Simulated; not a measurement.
## rocksalt MgSe (Fm-3m): a fit under hydrostatic pressure (both signs)

Cell and atoms relaxed with PBEsol to each stress σ (compression positive); gaps by PBEsol with spin-orbit coupling, rigid bands (plane waves, PAW). Unloaded cell: a = 3.854 Å, b = 3.854 Å, c = 3.854 Å, α = 60.00°, β = 60.00°, γ = 60.00°.

```
σ (GPa)  ln(V/V₀) (%)  gap (eV)
-------  ------------  --------
0                   0     1.636
-2.00            3.31     1.586
2.00            -2.91     1.681
10.00          -12.06     1.816
```

Problem. Fit E_g = 1.636 eV + aσ + bσ² and ε = cσ + dσ² to the loaded rows by least squares.

Solution. a = 0.0238 eV/GPa, b = -5.77e-04 eV/GPa²; c = -1.56 %/GPa, d = 0.0355 %/GPa².

Problem. One run was withheld, at σ = 5.00 GPa. Predict its gap and its ln(V/V₀), then set them beside the run.

Solution. E_g = 1.636 + (0.0238)(5.00) + (-5.77e-04)(5.00)² = 1.741 eV and ε = (-1.56)(5.00) + (0.0355)(5.00)² = -6.91 %. The run gave 1.738 eV and -6.72 %, misses of 0.003 eV and 0.19 percentage points.

Gaps are resolved to about 0.01 eV; third decimals are kept for the arithmetic. Every relaxation keeps the rocksalt phase (space group Fm-3m under this load), so a transition, a distortion that breaks the symmetry or fracture can't show.
